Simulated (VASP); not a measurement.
## PtAl2: energy against volume

PtAl2 (fluorite, Fm-3m, 17.065 Å³/atom and stress up to 0.07 GPa in the relaxed cell, cube axes along x, y and z) under an equal strain ε along all three axes. PBEsol in VASP (plane waves, PAW), 480 eV, 14×14×14 Γ-centred mesh, Methfessel-Paxton smearing 0.10 eV; ions are relaxed, or left where forces stay under 0.02 eV/Å, within the symmetry of each cell.

Here V stands for volume and E for E less E0.

| volume (Å³/atom) | E less E0 (meV/atom) | pressure (GPa) |
|---|---|---|
| 15.5750 | ? | ? |
| 16.0616 | 29.28 | 9.75 |
| 16.3087 | 16.29 | 7.07 |
| 16.5584 | 7.21 | 4.57 |
| 16.8105 | 1.84 | 2.24 |
| 17.0652 | 0.00 | 0.07 |
| 17.3225 | 1.50 | -1.95 |
| 17.5823 | 6.19 | -3.84 |
| 17.8447 | 13.88 | -5.58 |
| 18.1097 | 24.44 | -7.20 |

Q: Fit E against V with the third-order Birch-Murnaghan form, a cubic in V^(-2/3), and predict the withheld value at V = 15.5750.

A: With u = V^(-2/3) - 0.151, the rows have u = 0.006087, 0.004496, 0.002929, 0.001386, -0.000134, -0.001631, -0.003106, -0.004560, -0.005992. Least squares gives E = 0.025 + 289.5·u + 735108·u² + 1135969·u³. Residuals (row less fit): 0.000, 0.001, 0.002, -0.001, 0.001, -0.003, 0.006, -0.003, 0.001; standard error 0.004 (degrees of freedom: 5). Its minimum lies at u = -0.000197, so V0 = (0.150803)^(-3/2) = 17.08. There d²E/du² = 1469000 and d³E/du³ = 6816000, so B0 = (4/9) × 17.08^(-7/3) × 1469000 × 0.160218 = 139 GPa (the last factor turns the table's units into GPa), and B0' = 4 + (2/3) × 0.150803 × (6816000)/1469000 = 4.5. B0' rests on the cubic coefficient alone and has a standard error well below 0.1 from these residuals. At the withheld row, u = 0.009342, so E = 0.025 + 289.5 × 0.009342 + 735108 × 0.009342² + 1135969 × 0.009342³ = 67.811 meV/atom. The calculation gives 67.77 meV/atom, 0.041 meV/atom below the prediction (0.1 % of the range of E in the table). The row lies outside the fitted rows, so this is an extrapolation. The scatter of the fitted rows lies at the last printed digit.

In a metal these values are sensitive to mesh and smearing; energies are taken to zero smearing, stresses follow the free energy. The runs aren't spin-polarised. Spin-orbit coupling is left out, which can shift these values for the heavy elements here. Other structures, which can take over under pressure, weren't tried. The same form fitted to the pressure column gives B0' = 4.4; series where the two differ by over 0.4 aren't shown. Rows are the converged runs of the series near zero and its far end, less any whose ions stayed unrelaxed beside relaxed ones; series whose fitted rows scatter by over a few per cent of the range, as at a crossing or softening among them, aren't shown in this form.
